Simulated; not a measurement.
Cell and atoms of liquid or glassy (it is in mid-quench) Al30O48H6: The frame is taken from the quench, at a set temperature of 1350 K (mean kinetic temperature of the ramp that ends there 1555 K), run with the CHGNet potential and a short-range wall. O atoms were pushed apart under 1.9 Å during the dynamics, to hinder bonds among them. The volume is set by the preparation, not predicted. It is a model cell: composition and starting density were chosen by hand, and all elements were melted together. The stretch lasted under a few ps.

```yaml
crystal:
  lattice:
    - [9.48433, 0.00000, 0.00000]
    - [0.00000, 9.48433, 0.00000]
    - [0.00000, 0.00000, 9.48433]
  atoms:
    - { symbol: Al, position: [0.25241, 0.51682, 0.16788] }
    - { symbol: Al, position: [0.92298, 0.45491, 0.39027] }
    - { symbol: Al, position: [0.67011, 0.35148, 0.80197] }
    - { symbol: Al, position: [0.11556, 0.63851, 0.90193] }
    - { symbol: Al, position: [0.17116, 0.78235, 0.29269] }
    - { symbol: Al, position: [0.92829, 0.65813, 0.19315] }
    - { symbol: Al, position: [0.73851, 0.90805, 0.20416] }
    - { symbol: Al, position: [0.57348, 0.61508, 0.61495] }
    - { symbol: Al, position: [0.08250, 0.01808, 0.89201] }
    - { symbol: Al, position: [0.90289, 0.71371, 0.50181] }
    - { symbol: Al, position: [0.21818, 0.29692, 0.51546] }
    - { symbol: Al, position: [0.45721, 0.07956, 0.66610] }
    - { symbol: Al, position: [0.85396, 0.18207, 0.06986] }
    - { symbol: Al, position: [0.80018, 0.72848, 0.92573] }
    - { symbol: Al, position: [0.56788, 0.87360, 0.38930] }
    - { symbol: Al, position: [0.92810, 0.19712, 0.72131] }
    - { symbol: Al, position: [0.87860, 0.09491, 0.41460] }
    - { symbol: Al, position: [0.32018, 0.66023, 0.49879] }
    - { symbol: Al, position: [0.34637, 0.49064, 0.74505] }
    - { symbol: Al, position: [0.98895, 0.46320, 0.72156] }
    - { symbol: Al, position: [0.32896, 0.81577, 0.83654] }
    - { symbol: Al, position: [0.09585, 0.22352, 0.18901] }
    - { symbol: Al, position: [0.39611, 0.18007, 0.35440] }
    - { symbol: Al, position: [0.10136, 0.92368, 0.59364] }
    - { symbol: Al, position: [0.75671, 0.90489, 0.61821] }
    - { symbol: Al, position: [0.52757, 0.67176, 0.01682] }
    - { symbol: Al, position: [0.56803, 0.21644, 0.12461] }
    - { symbol: Al, position: [0.56992, 0.50946, 0.31615] }
    - { symbol: Al, position: [0.41484, 0.96015, 0.13040] }
    - { symbol: Al, position: [0.28210, 0.22930, 0.96132] }
    - { symbol: O, position: [0.77744, 0.93062, 0.39815] }
    - { symbol: O, position: [0.08996, 0.63907, 0.10796] }
    - { symbol: O, position: [0.59070, 0.80668, 0.21460] }
    - { symbol: O, position: [0.84151, 0.08647, 0.59484] }
    - { symbol: O, position: [0.31178, 0.44434, 0.55547] }
    - { symbol: O, position: [0.61637, 0.17080, 0.74142] }
    - { symbol: O, position: [0.54336, 0.30327, 0.28077] }
    - { symbol: O, position: [0.24765, 0.92122, 0.19928] }
    - { symbol: O, position: [0.38805, 0.67920, 0.68448] }
    - { symbol: O, position: [0.42370, 0.13813, 0.04319] }
    - { symbol: O, position: [0.21032, 0.22119, 0.34125] }
    - { symbol: O, position: [0.83128, 0.78211, 0.10274] }
    - { symbol: O, position: [0.31306, 0.95800, 0.71027] }
    - { symbol: O, position: [0.06482, 0.29197, 0.63179] }
    - { symbol: O, position: [0.93125, 0.64033, 0.83474] }
    - { symbol: O, position: [0.39114, 0.22006, 0.52942] }
    - { symbol: O, position: [0.79941, 0.53237, 0.26044] }
    - { symbol: O, position: [0.46920, 0.55264, 0.14894] }
    - { symbol: O, position: [0.05884, 0.04655, 0.44569] }
    - { symbol: O, position: [0.48447, 0.01500, 0.31135] }
    - { symbol: O, position: [0.46940, 0.84557, 0.96957] }
    - { symbol: O, position: [0.80664, 0.27425, 0.40338] }
    - { symbol: O, position: [0.93635, 0.14666, 0.24028] }
    - { symbol: O, position: [0.69329, 0.29500, 0.99207] }
    - { symbol: O, position: [0.05737, 0.38443, 0.30551] }
    - { symbol: O, position: [0.08445, 0.05995, 0.71320] }
    - { symbol: O, position: [0.95994, 0.33361, 0.06503] }
    - { symbol: O, position: [0.57980, 0.45576, 0.49263] }
    - { symbol: O, position: [0.69747, 0.07412, 0.13018] }
    - { symbol: O, position: [0.95036, 0.55169, 0.54947] }
    - { symbol: O, position: [0.82175, 0.37737, 0.73219] }
    - { symbol: O, position: [0.90866, 0.09508, 0.90347] }
    - { symbol: O, position: [0.98753, 0.73939, 0.34623] }
    - { symbol: O, position: [0.24531, 0.35957, 0.09187] }
    - { symbol: O, position: [0.23376, 0.62587, 0.31514] }
    - { symbol: O, position: [0.54902, 0.49331, 0.75220] }
    - { symbol: O, position: [0.21708, 0.82063, 0.49453] }
    - { symbol: O, position: [0.72005, 0.70590, 0.60120] }
    - { symbol: O, position: [0.30377, 0.62977, 0.98075] }
    - { symbol: O, position: [0.14696, 0.83476, 0.89257] }
    - { symbol: O, position: [0.50860, 0.67074, 0.42624] }
    - { symbol: O, position: [0.13914, 0.11323, 0.03531] }
    - { symbol: O, position: [0.73176, 0.89973, 0.83300] }
    - { symbol: O, position: [0.93616, 0.83014, 0.62281] }
    - { symbol: O, position: [0.57372, 0.93420, 0.57151] }
    - { symbol: O, position: [0.14417, 0.49502, 0.80423] }
    - { symbol: O, position: [0.67549, 0.60384, 0.92839] }
    - { symbol: O, position: [0.34925, 0.29161, 0.80333] }
    - { symbol: H, position: [0.71380, 0.09604, 0.72765] }
    - { symbol: H, position: [0.55637, 0.36882, 0.53720] }
    - { symbol: H, position: [0.78262, 0.98236, 0.89114] }
    - { symbol: H, position: [0.73693, 0.29701, 0.47510] }
    - { symbol: H, position: [0.11378, 0.07296, 0.37407] }
    - { symbol: H, position: [0.99145, 0.39077, 0.99267] }
```

These are PBE, scalar-relativistic without spin-orbit coupling (plane waves to 420 eV, PAW) values and carry that method's errors. Sampling: the zone centre alone; Fermi-Dirac width 0.1 eV; no spin polarisation.

Q: What static pressure (without the ions' kinetic part) does the frame have on this sampling and cutoff?

A: 5.83 GPa

Q: Give the DFT forces beside those of the CHGNet potential, and the mean absolute difference of the components.

A: 
```json
[
 {"atom": "Al1", "Fx": "0.66", "Fy": "2.91", "Fz": "-1.74", "Fx CHGNet": "0.54", "Fy CHGNet": "2.85", "Fz CHGNet": "-1.53"},
 {"atom": "Al2", "Fx": "-1.98", "Fy": "-2.88", "Fz": "-0.41", "Fx CHGNet": "-1.90", "Fy CHGNet": "-2.49", "Fz CHGNet": "-0.46"},
 {"atom": "Al3", "Fx": "-5.17", "Fy": "-0.10", "Fz": "4.61", "Fx CHGNet": "-5.07", "Fy CHGNet": "-0.04", "Fz CHGNet": "4.17"},
 {"atom": "Al4", "Fx": "-0.55", "Fy": "3.37", "Fz": "4.50", "Fx CHGNet": "-0.36", "Fy CHGNet": "3.31", "Fz CHGNet": "4.18"},
 {"atom": "Al5", "Fx": "-1.25", "Fy": "3.96", "Fz": "-0.17", "Fx CHGNet": "-1.22", "Fy CHGNet": "3.85", "Fz CHGNet": "-0.18"},
 {"atom": "Al6", "Fx": "-0.67", "Fy": "-2.16", "Fz": "-0.51", "Fx CHGNet": "-0.62", "Fy CHGNet": "-1.77", "Fz CHGNet": "-0.61"},
 {"atom": "Al7", "Fx": "1.27", "Fy": "0.96", "Fz": "-1.13", "Fx CHGNet": "1.21", "Fy CHGNet": "0.87", "Fz CHGNet": "-1.05"},
 {"atom": "Al8", "Fx": "-1.40", "Fy": "-1.41", "Fz": "-0.45", "Fx CHGNet": "-1.34", "Fy CHGNet": "-1.33", "Fz CHGNet": "-0.21"},
 {"atom": "Al9", "Fx": "-0.29", "Fy": "-2.12", "Fz": "-0.77", "Fx CHGNet": "-0.18", "Fy CHGNet": "-1.80", "Fz CHGNet": "-0.72"},
 {"atom": "Al10", "Fx": "-2.67", "Fy": "-0.98", "Fz": "0.34", "Fx CHGNet": "-2.43", "Fy CHGNet": "-0.82", "Fz CHGNet": "0.40"},
 {"atom": "Al11", "Fx": "-2.37", "Fy": "0.05", "Fz": "0.97", "Fx CHGNet": "-1.98", "Fy CHGNet": "-0.08", "Fz CHGNet": "0.85"},
 {"atom": "Al12", "Fx": "-0.51", "Fy": "0.08", "Fz": "-0.74", "Fx CHGNet": "-0.51", "Fy CHGNet": "0.19", "Fz CHGNet": "-0.79"},
 {"atom": "Al13", "Fx": "-2.66", "Fy": "0.99", "Fz": "-1.17", "Fx CHGNet": "-2.06", "Fy CHGNet": "0.77", "Fz CHGNet": "-0.66"},
 {"atom": "Al14", "Fx": "-0.24", "Fy": "1.04", "Fz": "-2.46", "Fx CHGNet": "-0.25", "Fy CHGNet": "1.12", "Fz CHGNet": "-2.15"},
 {"atom": "Al15", "Fx": "-0.84", "Fy": "-1.81", "Fz": "2.54", "Fx CHGNet": "-0.64", "Fy CHGNet": "-1.87", "Fz CHGNet": "2.48"},
 {"atom": "Al16", "Fx": "1.37", "Fy": "-2.28", "Fz": "-1.06", "Fx CHGNet": "0.80", "Fy CHGNet": "-1.93", "Fz CHGNet": "-0.71"},
 {"atom": "Al17", "Fx": "0.19", "Fy": "1.53", "Fz": "-0.95", "Fx CHGNet": "0.36", "Fy CHGNet": "1.43", "Fz CHGNet": "-1.09"},
 {"atom": "Al18", "Fx": "-0.43", "Fy": "-1.29", "Fz": "-1.13", "Fx CHGNet": "-0.33", "Fy CHGNet": "-1.02", "Fz CHGNet": "-0.88"},
 {"atom": "Al19", "Fx": "0.03", "Fy": "-3.01", "Fz": "0.97", "Fx CHGNet": "0.09", "Fy CHGNet": "-2.55", "Fz CHGNet": "0.75"},
 {"atom": "Al20", "Fx": "-1.62", "Fy": "1.80", "Fz": "-2.69", "Fx CHGNet": "-1.72", "Fy CHGNet": "1.45", "Fz CHGNet": "-2.24"},
 {"atom": "Al21", "Fx": "0.97", "Fy": "0.13", "Fz": "0.14", "Fx CHGNet": "0.57", "Fy CHGNet": "-0.02", "Fz CHGNet": "0.20"},
 {"atom": "Al22", "Fx": "0.63", "Fy": "4.42", "Fz": "-0.06", "Fx CHGNet": "0.15", "Fy CHGNet": "3.52", "Fz CHGNet": "0.05"},
 {"atom": "Al23", "Fx": "1.63", "Fy": "-0.03", "Fz": "-1.26", "Fx CHGNet": "1.15", "Fy CHGNet": "0.09", "Fz CHGNet": "-1.02"},
 {"atom": "Al24", "Fx": "0.49", "Fy": "1.29", "Fz": "0.20", "Fx CHGNet": "0.40", "Fy CHGNet": "1.12", "Fz CHGNet": "0.27"},
 {"atom": "Al25", "Fx": "-0.18", "Fy": "-0.42", "Fz": "1.91", "Fx CHGNet": "-0.22", "Fy CHGNet": "-0.28", "Fz CHGNet": "1.90"},
 {"atom": "Al26", "Fx": "-1.57", "Fy": "-1.45", "Fz": "1.19", "Fx CHGNet": "-1.17", "Fy CHGNet": "-1.20", "Fz CHGNet": "0.86"},
 {"atom": "Al27", "Fx": "3.07", "Fy": "1.03", "Fz": "-2.83", "Fx CHGNet": "2.78", "Fy CHGNet": "0.82", "Fz CHGNet": "-2.57"},
 {"atom": "Al28", "Fx": "0.14", "Fy": "-0.12", "Fz": "-2.91", "Fx CHGNet": "0.21", "Fy CHGNet": "-0.06", "Fz CHGNet": "-2.57"},
 {"atom": "Al29", "Fx": "0.09", "Fy": "-1.39", "Fz": "-0.54", "Fx CHGNet": "-0.12", "Fy CHGNet": "-1.10", "Fz CHGNet": "-0.44"},
 {"atom": "Al30", "Fx": "0.57", "Fy": "1.53", "Fz": "0.67", "Fx CHGNet": "0.39", "Fy CHGNet": "1.22", "Fz CHGNet": "0.48"},
 {"atom": "O31", "Fx": "-1.04", "Fy": "-0.88", "Fz": "-2.22", "Fx CHGNet": "-1.05", "Fy CHGNet": "-0.79", "Fz CHGNet": "-2.04"},
 {"atom": "O32", "Fx": "-1.13", "Fy": "-0.67", "Fz": "-0.88", "Fx CHGNet": "-1.30", "Fy CHGNet": "-0.64", "Fz CHGNet": "-0.60"},
 {"atom": "O33", "Fx": "-0.86", "Fy": "-0.03", "Fz": "-0.52", "Fx CHGNet": "-0.89", "Fy CHGNet": "0.03", "Fz CHGNet": "-0.56"},
 {"atom": "O34", "Fx": "-1.83", "Fy": "-0.28", "Fz": "2.57", "Fx CHGNet": "-1.70", "Fy CHGNet": "-0.15", "Fz CHGNet": "2.28"},
 {"atom": "O35", "Fx": "-0.71", "Fy": "5.48", "Fz": "0.49", "Fx CHGNet": "-0.78", "Fy CHGNet": "5.58", "Fz CHGNet": "0.63"},
 {"atom": "O36", "Fx": "1.70", "Fy": "-2.10", "Fz": "-0.72", "Fx CHGNet": "1.79", "Fy CHGNet": "-2.31", "Fz CHGNet": "-0.83"},
 {"atom": "O37", "Fx": "-2.08", "Fy": "-0.19", "Fz": "0.51", "Fx CHGNet": "-1.96", "Fy CHGNet": "-0.14", "Fz CHGNet": "0.45"},
 {"atom": "O38", "Fx": "0.02", "Fy": "-0.94", "Fz": "0.25", "Fx CHGNet": "0.20", "Fy CHGNet": "-0.92", "Fz CHGNet": "0.24"},
 {"atom": "O39", "Fx": "-0.79", "Fy": "0.07", "Fz": "0.32", "Fx CHGNet": "-0.66", "Fy CHGNet": "-0.06", "Fz CHGNet": "0.27"},
 {"atom": "O40", "Fx": "-0.08", "Fy": "-1.78", "Fz": "1.20", "Fx CHGNet": "0.09", "Fy CHGNet": "-1.59", "Fz CHGNet": "0.99"},
 {"atom": "O41", "Fx": "3.90", "Fy": "-2.43", "Fz": "-0.34", "Fx CHGNet": "3.54", "Fy CHGNet": "-1.77", "Fz CHGNet": "-0.23"},
 {"atom": "O42", "Fx": "0.86", "Fy": "1.69", "Fz": "-0.82", "Fx CHGNet": "0.77", "Fy CHGNet": "1.42", "Fz CHGNet": "-0.65"},
 {"atom": "O43", "Fx": "2.50", "Fy": "0.74", "Fz": "1.05", "Fx CHGNet": "2.28", "Fy CHGNet": "0.72", "Fz CHGNet": "0.86"},
 {"atom": "O44", "Fx": "-0.80", "Fy": "2.33", "Fz": "-0.06", "Fx CHGNet": "-0.70", "Fy CHGNet": "2.24", "Fz CHGNet": "-0.17"},
 {"atom": "O45", "Fx": "2.02", "Fy": "-1.08", "Fz": "0.54", "Fx CHGNet": "2.10", "Fy CHGNet": "-1.12", "Fz CHGNet": "0.56"},
 {"atom": "O46", "Fx": "1.47", "Fy": "-3.70", "Fz": "2.07", "Fx CHGNet": "1.62", "Fy CHGNet": "-3.98", "Fz CHGNet": "1.76"},
 {"atom": "O47", "Fx": "-0.39", "Fy": "0.91", "Fz": "1.76", "Fx CHGNet": "-0.21", "Fy CHGNet": "0.80", "Fz CHGNet": "1.42"},
 {"atom": "O48", "Fx": "0.80", "Fy": "-1.13", "Fz": "2.87", "Fx CHGNet": "0.69", "Fy CHGNet": "-1.02", "Fz CHGNet": "2.67"},
 {"atom": "O49", "Fx": "-3.11", "Fy": "-2.77", "Fz": "4.28", "Fx CHGNet": "-3.24", "Fy CHGNet": "-2.98", "Fz CHGNet": "4.60"},
 {"atom": "O50", "Fx": "-1.87", "Fy": "2.49", "Fz": "-0.77", "Fx CHGNet": "-1.63", "Fy CHGNet": "2.45", "Fz CHGNet": "-0.67"},
 {"atom": "O51", "Fx": "-1.12", "Fy": "1.14", "Fz": "0.16", "Fx CHGNet": "-1.10", "Fy CHGNet": "1.09", "Fz CHGNet": "0.08"},
 {"atom": "O52", "Fx": "0.11", "Fy": "1.62", "Fz": "1.23", "Fx CHGNet": "0.05", "Fy CHGNet": "1.65", "Fz CHGNet": "1.39"},
 {"atom": "O53", "Fx": "-0.31", "Fy": "-2.42", "Fz": "-1.86", "Fx CHGNet": "-0.45", "Fy CHGNet": "-2.43", "Fz CHGNet": "-1.89"},
 {"atom": "O54", "Fx": "-0.88", "Fy": "-0.33", "Fz": "0.04", "Fx CHGNet": "-0.86", "Fy CHGNet": "-0.43", "Fz CHGNet": "0.04"},
 {"atom": "O55", "Fx": "0.84", "Fy": "1.87", "Fz": "-0.10", "Fx CHGNet": "1.11", "Fy CHGNet": "1.72", "Fz CHGNet": "0.15"},
 {"atom": "O56", "Fx": "-0.91", "Fy": "0.52", "Fz": "2.01", "Fx CHGNet": "-0.81", "Fy CHGNet": "0.28", "Fz CHGNet": "1.95"},
 {"atom": "O57", "Fx": "0.07", "Fy": "-1.32", "Fz": "1.36", "Fx CHGNet": "0.05", "Fy CHGNet": "-1.36", "Fz CHGNet": "1.35"},
 {"atom": "O58", "Fx": "1.82", "Fy": "0.27", "Fz": "0.83", "Fx CHGNet": "1.62", "Fy CHGNet": "0.29", "Fz CHGNet": "0.88"},
 {"atom": "O59", "Fx": "0.78", "Fy": "-0.77", "Fz": "0.21", "Fx CHGNet": "0.56", "Fy CHGNet": "-0.74", "Fz CHGNet": "0.20"},
 {"atom": "O60", "Fx": "0.93", "Fy": "-2.79", "Fz": "-0.02", "Fx CHGNet": "0.97", "Fy CHGNet": "-2.92", "Fz CHGNet": "-0.04"},
 {"atom": "O61", "Fx": "5.07", "Fy": "-1.71", "Fz": "-1.01", "Fx CHGNet": "5.10", "Fy CHGNet": "-1.48", "Fz CHGNet": "-1.32"},
 {"atom": "O62", "Fx": "-0.99", "Fy": "0.88", "Fz": "-0.08", "Fx CHGNet": "-0.87", "Fy CHGNet": "0.84", "Fz CHGNet": "-0.21"},
 {"atom": "O63", "Fx": "0.47", "Fy": "1.05", "Fz": "-1.31", "Fx CHGNet": "0.41", "Fy CHGNet": "0.90", "Fz CHGNet": "-1.01"},
 {"atom": "O64", "Fx": "-0.56", "Fy": "-2.80", "Fz": "-0.58", "Fx CHGNet": "-0.55", "Fy CHGNet": "-2.91", "Fz CHGNet": "-0.71"},
 {"atom": "O65", "Fx": "3.53", "Fy": "-3.39", "Fz": "2.79", "Fx CHGNet": "3.29", "Fy CHGNet": "-3.19", "Fz CHGNet": "2.59"},
 {"atom": "O66", "Fx": "-0.99", "Fy": "-2.31", "Fz": "-0.05", "Fx CHGNet": "-0.95", "Fy CHGNet": "-2.04", "Fz CHGNet": "-0.08"},
 {"atom": "O67", "Fx": "0.20", "Fy": "-1.51", "Fz": "-1.24", "Fx CHGNet": "0.23", "Fy CHGNet": "-1.57", "Fz CHGNet": "-1.43"},
 {"atom": "O68", "Fx": "2.84", "Fy": "2.09", "Fz": "-1.30", "Fx CHGNet": "2.53", "Fy CHGNet": "1.83", "Fz CHGNet": "-1.23"},
 {"atom": "O69", "Fx": "0.96", "Fy": "0.16", "Fz": "-3.35", "Fx CHGNet": "0.78", "Fy CHGNet": "-0.01", "Fz CHGNet": "-3.18"},
 {"atom": "O70", "Fx": "-0.41", "Fy": "0.20", "Fz": "-0.66", "Fx CHGNet": "-0.21", "Fy CHGNet": "0.33", "Fz CHGNet": "-0.52"},
 {"atom": "O71", "Fx": "-1.44", "Fy": "1.91", "Fz": "0.77", "Fx CHGNet": "-1.33", "Fy CHGNet": "1.74", "Fz CHGNet": "0.62"},
 {"atom": "O72", "Fx": "1.83", "Fy": "0.88", "Fz": "-0.94", "Fx CHGNet": "1.72", "Fy CHGNet": "1.14", "Fz CHGNet": "-0.79"},
 {"atom": "O73", "Fx": "1.78", "Fy": "0.27", "Fz": "0.71", "Fx CHGNet": "1.64", "Fy CHGNet": "0.29", "Fz CHGNet": "0.72"},
 {"atom": "O74", "Fx": "2.49", "Fy": "3.07", "Fz": "1.08", "Fx CHGNet": "2.32", "Fy CHGNet": "3.12", "Fz CHGNet": "0.93"},
 {"atom": "O75", "Fx": "-1.07", "Fy": "1.40", "Fz": "0.37", "Fx CHGNet": "-1.11", "Fy CHGNet": "1.39", "Fz CHGNet": "0.23"},
 {"atom": "O76", "Fx": "2.53", "Fy": "-1.11", "Fz": "-1.14", "Fx CHGNet": "2.46", "Fy CHGNet": "-1.31", "Fz CHGNet": "-1.16"},
 {"atom": "O77", "Fx": "-1.50", "Fy": "1.04", "Fz": "1.76", "Fx CHGNet": "-1.49", "Fy CHGNet": "0.94", "Fz CHGNet": "1.50"},
 {"atom": "O78", "Fx": "-0.29", "Fy": "0.24", "Fz": "0.22", "Fx CHGNet": "-0.35", "Fy CHGNet": "0.15", "Fz CHGNet": "0.25"},
 {"atom": "H79", "Fx": "-3.47", "Fy": "2.85", "Fz": "0.16", "Fx CHGNet": "-3.18", "Fy CHGNet": "2.67", "Fz CHGNet": "0.16"},
 {"atom": "H80", "Fx": "-0.64", "Fy": "-0.86", "Fz": "-0.05", "Fx CHGNet": "-0.65", "Fy CHGNet": "-0.88", "Fz CHGNet": "0.06"},
 {"atom": "H81", "Fx": "-0.87", "Fy": "-1.49", "Fz": "-1.75", "Fx CHGNet": "-0.68", "Fy CHGNet": "-1.51", "Fz CHGNet": "-1.64"},
 {"atom": "H82", "Fx": "-0.03", "Fy": "-0.15", "Fz": "-0.11", "Fx CHGNet": "0.02", "Fy CHGNet": "-0.03", "Fz CHGNet": "-0.14"},
 {"atom": "H83", "Fx": "3.29", "Fy": "0.89", "Fz": "-3.27", "Fx CHGNet": "3.47", "Fy CHGNet": "1.11", "Fz CHGNet": "-3.80"},
 {"atom": "H84", "Fx": "0.65", "Fy": "1.20", "Fz": "-1.51", "Fx CHGNet": "0.77", "Fy CHGNet": "1.31", "Fz CHGNet": "-1.61"}
]
```
(forces in eV/Å)
Mean absolute difference 0.154 eV/Å against an r.m.s. DFT component of 1.72 eV/Å.
